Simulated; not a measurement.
Tetragonal perovskite PbTiO3, treated with PBE (PAW).

Settings: plane-wave cutoff 520 eV, 6×6×6 k mesh, no spin polarisation, scalar-relativistic PAW data made under PBE.

Cell (measured lattice):

```
PbTiO3
1.0
    3.90400     0.00000     0.00000
    0.00000     3.90400     0.00000
    0.00000     0.00000     4.15200
Ti Pb O
1 1 3
Direct
  0.50000   0.50000   0.53663
  0.00000   0.00000   0.00265
  0.50000   0.50000   0.10814
  0.00000   0.50000   0.61329
  0.50000   0.00000   0.61329
```

Task: Give the computed elastic constant C13, elastic constant C11, Voigt–Reuss–Hill bulk modulus, Young modulus, elastic constant C12, elastic constant C33, elastic constant C44 and elastic constant C66.

Result: 
* **elastic constant C13**: 80.6 GPa
* **elastic constant C11**: 252 GPa
* **Voigt–Reuss–Hill bulk modulus**: 96.5 GPa
* **Young modulus**: 132 GPa
* **elastic constant C12**: 109 GPa
* **elastic constant C33**: 70.2 GPa
* **elastic constant C44**: 55.0 GPa
* **elastic constant C66**: 100 GPa

Measured, for comparison: elastic constant C13 70 GPa, elastic constant C11 237 GPa, elastic constant C12 90 GPa, elastic constant C33 60 GPa, elastic constant C44 69 GPa, elastic constant C66 104 GPa (room temperature, no zero-point or thermal correction; as tabulated in arXiv:0803.1729). Computed (rounded) less measured: elastic constant C13 +15 %, elastic constant C11 +6 %, elastic constant C12 +21 %, elastic constant C33 +17 %, elastic constant C44 -20 %, elastic constant C66 -4 %. A static lattice is as a rule a little smaller and stiffer than an uncorrected measurement, which narrows the difference in the elastic constant C11 and would widen misses of the other sign.

Note: the cell isn't this level's own, so it is under some stress, which shifts stiffness and frequencies.

Elastic constants are with the ions relaxed.

Spin–orbit coupling is not included; it can shift volumes and moduli of such heavy elements.

Static lattice: no zero-point or thermal effects.

It cost about 27 core-minutes (a rough figure) of CPU time.
